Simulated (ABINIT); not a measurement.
Band structure of SnS₂ (P-3m1, 3 atoms in the cell).

```
SnS2
1.0
    3.68607     0.00000     0.00000
   -1.84303     3.19223     0.00000
    0.00000     0.00000     6.24876
Sn S
1 2
Direct
  0.00000   0.00000   0.00000
  0.33333   0.66667   0.23465
  0.66667   0.33333   0.76535
```

Method: PBE, PAW (JTH v2.0 PBE PAW) (plane waves; ABINIT).

Settings: pseudos = [Sn.GGA_PBE-JTH.xml, S.GGA_PBE-JTH.xml]; ecut = 571 eV; pawecutdg = 1143 eV; occopt = 3; tsmear = 0.05 eV; ngkpt = 7 7 4; nshiftk = 1; shiftk = 0 0 0; potentials = JTH v2.0 PBE PAW; kptopt = 1; nstep = 60; toldfe1 = 1e-09 Ha; ndtset = 2.

The starting cell comes from a database of computed structures (which also holds hypothetical and non-ambient phases and stackings), without a prior relaxation at this level. Its lattice was rescaled by a random factor within 2.5 % of one.

These are the values that this program gave, and no reference: the one-centre exchange-correlation terms come from a truncated expansion.

Problem. Predict the gap along the standard path and the places of the band edges.

Solution. The gap along the path is 1.58 eV, from a point between Γ and M to L; the smallest direct gap on it is 1.90 eV.

Levels in eV from the top of the valence band on the SCF mesh, bands 10 to 17:
```
point     10     11     12     13    14    15    16    17
-----  -----  -----  -----  -----  ----  ----  ----  ----
Γ      -0.51  -0.17  -0.17  -0.07  1.99  3.75  5.45  5.45
M      -2.31  -2.26  -0.62  -0.19  1.72  4.64  6.30  6.41
K      -3.39  -3.00  -0.93  -0.93  2.39  6.89  6.89  7.66
A      -0.55  -0.55  -0.11  -0.11  2.90  3.78  5.32  5.32
L      -2.23  -1.71  -0.47  -0.36  1.57  4.86  5.85  6.49
H      -3.66  -3.20  -0.31  -0.31  2.99  5.68  5.68  7.29
```
